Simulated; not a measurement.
The reference is SiO2 in the rutile structure (space group P4_2/mnm, No. 136; a = 4.185 Å, c = 2.669 Å).

The other end (x = 1) is SiC2 in the rutile structure (space group P4_2/mnm, No. 136; a hypothetical phase, not in the database extracts checked): 10.02 Å³/atom, gap zero; this end may not be an ambient phase.

Calculations: Kohn–Sham DFT with the r2SCAN functional, run with PAW and 500 eV plane waves, no spin-orbit coupling.

C replaces a fraction x of O; each row is one arrangement (x, atoms in the cell, starting space group or random), fully relaxed.

One change was made to it. Results:

```csv
quantity,base,after
deviation of the volume from the linear (Vegard-type) interpolation,–,+11.2 %
band gap,6.51 eV,zero
mixing energy (to 0.01 eV only: unlike meshes or grids) (against an end that may be hypothetical),–,+0.07 eV/atom
```

**Question.** Name the change that was made.
A) x(C) = 0.25, 12 atoms, C2/m
B) x(C) = 0.25, 12 atoms, Cmmm
C) x(C) = 0.5, 12 atoms, Pmm2
D) x(C) = 0.375, 12 atoms, Pm

**Answer.** C, x(C) = 0.5, 12 atoms, Pmm2. For comparison, the mixing energy in the other runs: x(C) = 0.25, 12 atoms, C2/m gives +0.22 eV/atom; x(C) = 0.375, 12 atoms, Pm gives -0.08 eV/atom; x(C) = 0.25, 12 atoms, Cmmm gives +0.25 eV/atom.

Magnetic states of the carbon-bearing cells, which are hypothetical, were not ruled out. Each cell is one ordered arrangement of few atoms, which overstates ordering effects compared with a random alloy. Whether these cells are dynamically stable was not tested. Spin-polarised in the final run: SiCO; the other runs are not. Under x(C) = 0.5, 12 atoms, Pmm2 the cell changed shape so far that it is another structure.
